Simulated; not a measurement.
Base system: Ir in the fcc (Cu type) structure (space group Fm-3m, No. 225; a = 3.872 Å; relaxed with 0.1 eV smearing). Axes: x, y, z lie along the cube axes.

Calculations: DFT with PBE, PAW potentials and a 420 eV plane-wave cutoff, scalar-relativistic without spin-orbit coupling.

Strains are applied to the cell and any free atomic positions relax; under biaxial strain the out-of-plane vector relaxes too.

One change was made to it. Results:

```tsv
quantity	base	after
volume per atom	14.51 Å³	13.99 Å³
energy relative to the base (free energy F)	0 meV/atom	+57 meV/atom
```

Q: Which of these changes matches the shifts?
(A) biaxial strain −2.50 %, plane normal [001], relaxed out of plane
(B) biaxial strain −1.00 %, plane normal [001], relaxed out of plane
(C) biaxial strain −0.50 %, plane normal [001], relaxed out of plane
(D) biaxial strain +2.50 %, plane normal [001], relaxed out of plane
(E) biaxial strain −3.00 %, plane normal [001], relaxed out of plane

A: E, biaxial strain −3.00 %, plane normal [001], relaxed out of plane. For comparison, the energy relative to the base in the other runs: biaxial strain −2.50 %, plane normal [001], relaxed out of plane gives +39 meV/atom; biaxial strain −0.50 %, plane normal [001], relaxed out of plane gives +1.5 meV/atom; biaxial strain −1.00 %, plane normal [001], relaxed out of plane gives +5.9 meV/atom; biaxial strain +2.50 %, plane normal [001], relaxed out of plane gives +33 meV/atom.

No phonon test of stability was made. The final runs are not spin-polarised.
